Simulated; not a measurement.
Levels about the gap of amorphous Si₂₄O₅₁La₂ (77 atoms in a cell of 1170 Å³, 2.51 g/cm³; zone centre alone, so wide bands show as single levels with stretches between that a denser mesh fills), at the geometry that PBE relaxed, where it gives 0.5 GPa on a denser mesh. The participation number counts the atoms over which a state spreads; weights are charges in smoothed Voronoi cells. The levels come from a single point, so bond lengths are those of that geometry. Method of the levels: PBE, scalar-relativistic without spin-orbit coupling. Sampling: the zone centre alone; Fermi-Dirac width 0.02 eV; no spin polarisation. At PBE the levels at both edges of the gap are localised: the filled ones are band-tail states on O, while the empty ones are mostly La 4f levels, which are atom-like by nature and no sign of a defect, and which PBE tends to place too low. At PBE, the nearest spread-out levels lie 6.5 eV apart at the zone centre.

A CHGNet melt-quench gave the starting glass, which DFT then relaxed. O atoms were pushed apart under 1.9 Å during the dynamics, to hinder bonds among them. The hot cell started wider than the set density and was brought back towards it in steps. It is the lowest in DFT energy of 2 quenches. It is a model cell: composition and starting density were chosen by hand, and all elements were melted together. No dispersion term was used. Its density started from a set value of 2.51 and ended at 2.51 g/cm³. The quench (nominally 400 K/ps over its main leg) was far faster than any real one, so the model tends to hold more defects than a real film. Values belong to this one cell and scatter from quench to quench. The volume was held where the preparation left it and the shape relaxed, at a PBE pressure of 0.5 GPa. Stress components on the final sampling reach 0.5 GPa.

```json
[
 {"E - E(highest filled), eV": "-0.39", "filling": "filled", "participation number": "8.5", "largest on": "O, 2 neighbours", "weight O": "0.95", "weight La": "0.02", "weight Si": "0.03"},
 {"E - E(highest filled), eV": "-0.34", "filling": "filled", "participation number": "10.6", "largest on": "O, 2 neighbours", "weight O": "0.95", "weight La": "0.02", "weight Si": "0.03"},
 {"E - E(highest filled), eV": "-0.28", "filling": "filled", "participation number": "6.8", "largest on": "O, 2 neighbours", "weight O": "0.94", "weight La": "0.03", "weight Si": "0.04"},
 {"E - E(highest filled), eV": "-0.23", "filling": "filled", "participation number": "4.8", "largest on": "O, 2 neighbours", "weight O": "0.95", "weight La": "0.02", "weight Si": "0.04"},
 {"E - E(highest filled), eV": "-0.10", "filling": "filled", "participation number": "10.4", "largest on": "O, 2 neighbours", "weight O": "0.95", "weight La": "0.02", "weight Si": "0.03"},
 {"E - E(highest filled), eV": "-0.07", "filling": "filled", "participation number": "5.2", "largest on": "O, 2 neighbours", "weight O": "0.94", "weight La": "0.02", "weight Si": "0.03"},
 {"E - E(highest filled), eV": "0.00", "filling": "filled", "participation number": "5.3", "largest on": "O, 2 neighbours", "weight O": "0.95", "weight La": "0.02", "weight Si": "0.03"},
 {"E - E(highest filled), eV": "4.60", "filling": "empty", "participation number": "3.9", "largest on": "La, 6 neighbours", "weight O": "0.32", "weight La": "0.61", "weight Si": "0.07"},
 {"E - E(highest filled), eV": "4.70", "filling": "empty", "participation number": "1.2", "largest on": "La, 6 neighbours", "weight O": "0.07", "weight La": "0.92", "weight Si": "0.01"},
 {"E - E(highest filled), eV": "4.73", "filling": "empty", "participation number": "1.3", "largest on": "La, 6 neighbours", "weight O": "0.10", "weight La": "0.89", "weight Si": "0.01"},
 {"E - E(highest filled), eV": "4.78", "filling": "empty", "participation number": "1.2", "largest on": "La, 6 neighbours", "weight O": "0.06", "weight La": "0.94", "weight Si": "0.01"},
 {"E - E(highest filled), eV": "4.82", "filling": "empty", "participation number": "1.2", "largest on": "La, 6 neighbours", "weight O": "0.06", "weight La": "0.94", "weight Si": "0.00"},
 {"E - E(highest filled), eV": "4.86", "filling": "empty", "participation number": "1.2", "largest on": "La, 6 neighbours", "weight O": "0.06", "weight La": "0.94", "weight Si": "0.00"},
 {"E - E(highest filled), eV": "4.89", "filling": "empty", "participation number": "1.2", "largest on": "La, 6 neighbours", "weight O": "0.08", "weight La": "0.91", "weight Si": "0.01"}
]
```

Among the most localised of these (several share a participation number of 1.2) is the empty level at +4.78 eV, on a La atom, which has 6 neighbours (O 2.15 Å, O 2.19 Å, O 2.57 Å, O 2.62 Å, O 2.84 Å, O 2.99 Å).
